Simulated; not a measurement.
Start from Rh in the fcc (Cu type) structure (space group Fm-3m, No. 225; a = 3.830 Å). Axes: x, y, z lie along the cube axes.

All numbers come from PBE (PAW; 420 eV plane waves; no spin-orbit coupling).

Before the change:

- Shortest interatomic distance = 2.708 Å
- Band gap = zero

Modification: a free-standing slab of 2 layers (2 atoms, 1 a layer) is cut normal to [111], with 15 Å of vacuum and the in-plane cell held at bulk.

Q: How does this affect the excess energy per area of both faces, shortest interatomic distance and band gap?

A: The excess energy per area of both faces (slab less bulk energy over the cell's area: twice a surface energy) comes out as 4.07 J/m² (uncertain by up to 0.05 J/m²); the shortest interatomic distance shrinks by 0.0627 Å (2.708 Å → 2.646 Å); the band gap remains zero.

Slab and bulk use different k-meshes, which limits the precision of the excess energy. No phonon test of stability was made. All final runs are without spin polarisation.
